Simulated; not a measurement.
What tensor shear ε_xy = +1.14 % does to Rb

Base system: Rb in the bcc (W type) structure (space group Im-3m, No. 229; a = 5.571 Å; relaxed with 0.1 eV smearing). Axes: x, y, z lie along the cube axes.

Modification: a pure shear with ε_xy = ε_yx = 0.0114, atoms relaxed at fixed cell.

Calculations: PBEsol, PAW, 420 eV (no SOC). Settings: 17×17×17 k-points, 0.1 eV Fermi–Dirac smearing.

```json
[
 {"quantity": "volume per atom", "base": "86.46 Å³", "changed": "86.45 Å³", "shift": "-0.01 Å³"},
 {"quantity": "space group", "base": "Im-3m (No. 229)", "changed": "Fmmm (No. 69)", "shift": "–"},
 {"quantity": "energy relative to the base (free energy F)", "base": "0 meV/atom", "changed": "+0.3 meV/atom", "shift": "+0.3 meV/atom"},
 {"quantity": "pressure (mean of the normal stresses, compression positive)", "base": "0.0 GPa", "changed": "0.0 GPa", "shift": "0.0 GPa"},
 {"quantity": "band gap", "base": "zero", "changed": "zero", "shift": "–"},
 {"quantity": "stress (xx, yy, zz, yz, xz, xy; compression positive)", "base": "–", "changed": "(0.00, 0.00, 0.00, 0.00, 0.00, -0.05) GPa", "shift": "–"}
]
```

The cells carry an imposed strain or load. Stability against distortions was not tested. The final runs are not spin-polarised.
